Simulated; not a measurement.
Start from ZnCu in the CsCl type structure (space group Pm-3m, No. 221; a = 2.908 Å; relaxed with 0.1 eV smearing). Axes: x, y, z lie along the cube axes.

Computed with PBEsol (PAW; 420 eV plane waves; no SOC).

A first run, uniaxial strain ε_xx = +1.82 %, gives secant values C11 ≈ 130 GPa and C12 ≈ 130 GPa from its stress. A second run applies isotropic strain −2.55 %.

Q: What does linear elasticity predict for the bulk modulus −ΔP/(ΔV/V₀) in the second run, and what does the run give?

A: Linear elasticity: (C11 + 2 C12)/3 = 130 GPa. The run gives 170 GPa; any difference comes from nonlinear terms at these strains and numerical noise.

No phonon test of stability was made. All final runs are without spin polarisation.
